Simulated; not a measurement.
# Effective masses and thermopower of BN (I-4m2)

Input:

```yaml
crystal:
  lattice:
    - [0.00000, 1.78619, 1.91546]
    - [1.78619, 0.00000, 1.91546]
    - [1.78619, 1.78619, 0.00000]
  atoms:
    - { symbol: B, position: [0.00000, 0.00000, 0.00000] }
    - { symbol: N, position: [0.25000, 0.25000, 0.25000] }
```

All values below come from PBE, rigid bands (plane waves, PAW, scalar-relativistic). Condition of this run: uniaxial stress along [001] of -45 GPa (compression positive) (the target of the relaxation). Cell: cell and atoms relaxed with PBEsol, then loaded as said.

The band gap is 3.82 eV. The electron conductivity mass (300 K, dilute) is 0.45 (x), 0.45 (y), 0.32 (z) mₑ and the hole conductivity mass (300 K, dilute) comes out as 0.54 (x), 0.54 (y), 0.57 (z) mₑ. The effective density of states N_c (300 K) is 1.5e19 cm⁻³. The effective density of states N_v (300 K) is 5.3e19 cm⁻³, the density-of-states mass, electrons comes out as 0.71 mₑ and the density-of-states mass, holes comes out as 1.66 mₑ. The Seebeck coefficient, n-type 1e19 cm⁻³, 300 K comes out as -253 μV/K and the best n-type power factor at 300 K for τ = 10 fs (best axis; densities from 1e16 to 1e21 cm⁻³ tried, whether or not they can be reached) comes out as 7.4 μW/(cm·K²) at 3e19 cm⁻³. The Seebeck coefficient, p-type 1e19 cm⁻³, 300 K comes out as 352 μV/K and the best p-type power factor at 300 K for τ = 10 fs (best axis; densities from 1e16 to 1e21 cm⁻³ tried, whether or not they can be reached) is 14.3 μW/(cm·K²) at 1e20 cm⁻³.

Rigid bands; masses and Seebeck coefficients take one relaxation time τ for all states and one kind of carrier; polarons and phonon drag are left out. Spin-orbit coupling is left out. Geometry: cell and atoms relaxed with PBEsol.
